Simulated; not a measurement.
Cost and result by functional for the adsorption energy of SiH3 on the 1x1 (111) surface of fcc Au (the real clean face reconstructs), one in a 2x2 cell, started at the site 'hollow Au-Au-Au over Au at depth 2.4 Å', in the program (plane waves, PAW). Single points on the PBE structure, on one kind of machine; costs are rough ratios of the slab run's core time (references not counted) to the cheapest single point. r2SCAN's cost holds its higher cutoff (500 against 420 eV). Differences are taken against r2SCAN for comparison alone: no measured value is at hand, so the table doesn't rank accuracy.

Set-up: 20 atoms, 7.2 Å thick at the start under the adsorbate (thin: gaps and levels are the slab's own); mesh 6x6x1; 0.1 eV smearing; dipole correction on; 8 atoms held, the rest relaxed; symmetry of the start imposed; spin-polarised, no spin-orbit, no U, no dispersion correction. The starting moment vanished. At the end it is bonded to 3 Au. In PBE this state lies 0.10 eV over the lowest of the starts that converged ('top Au'). These notes are the PBE run's. r2SCAN: The program's check for a lower electronic state was not made. Adsorption energies are against SiH4(g) − ½ H2(g). A negative adsorption energy means that the adsorbate is more stable on the surface than in its reference.

```json
[
 {"functional": "RPBE", "relative cost": "1", "adsorption energy (eV)": "0.27", "less r2SCAN (eV)": "0.43"},
 {"functional": "r2SCAN", "relative cost": "2", "adsorption energy (eV)": "-0.16", "less r2SCAN (eV)": "0.00"},
 {"functional": "PBE (the relaxed run's value)", "relative cost": "–", "adsorption energy (eV)": "-0.05", "less r2SCAN (eV)": "0.11"}
]
```

The values span 0.43 eV, while the single points' costs differ by a factor of roughly 2. Differences are of unrounded values.

The program is an electronic-structure code.
